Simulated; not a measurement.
The reference is MoS2 in the 3R-MoS2 type structure (space group R3m, No. 160; layered, stacked along the Cartesian z axis).

```yaml
crystal:
  lattice:
    - [1.55780, 0.89940, 5.78545]
    - [-1.55780, 0.89940, 5.78545]
    - [0.00000, -1.79879, 5.78545]
  atoms:
    - { symbol: Mo, position: [0.00004, 0.00004, 0.00004] }
    - { symbol: S, position: [0.75647, 0.75647, 0.75647] }
    - { symbol: S, position: [0.57679, 0.57679, 0.57679] }
```

Cartesian axes are those of the cell as printed.

Level of theory: PBEsol-D3(BJ) (PAW, scalar-relativistic without spin-orbit coupling).

Base values:

Shortest interatomic distance: 2.380 Å

Now apply this change: biaxial strain −3.27 %, plane normal [001], relaxed out of plane (Cartesian); in-plane vectors clamped, the third vector and the atoms free.

### Question
Estimate the effect on the ratio −ε⊥/ε∥.

### Answer
The ratio −ε⊥/ε∥ amounts to 0.59.

### Question
What does the calculation give for the shortest interatomic distance after the change?

### Answer
The shortest interatomic distance drops by 0.019 Å (2.380 Å → 2.361 Å).

Stability against distortions was not tested.
